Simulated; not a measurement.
Functionals compared on the (111)B surface of zinc-blende GaAs, As-terminated, 2x2 with 3 F on 4 top atoms (bottom of the slab: 3 H on 4 bottom sites), in the program (plane waves, PAW). The structure was relaxed with PBE; the other rows are single points on it. Cutoff 420 eV (500 eV for r2SCAN).

Slab: 38 atoms, 14.1 Å thick at the start with caps and adatoms; k 3x3x1, smearing 0.025 eV, dipole-corrected; 8 atoms held, the rest relaxed; start symmetry kept, larger cells not searched; no spin, no spin-orbit, no U. It is one candidate, not shown to be the stable structure of the face. These notes are the PBE run's.

| functional | gap of the slab on its k-mesh (eV) | highest filled level below the top vacuum level (eV) | rough cost of the single point |
|---|---|---|---|
| PBE | 0.61 | 6.52 | – |
| r2SCAN | … | … | very roughly 10 core-minutes |

Q: Some entries are withheld; supply them.

A: 
- r2SCAN, gap of the slab on its k-mesh (eV): 0.97
- r2SCAN, highest filled level below the top vacuum level (eV): 6.82

The program is a first-principles code.
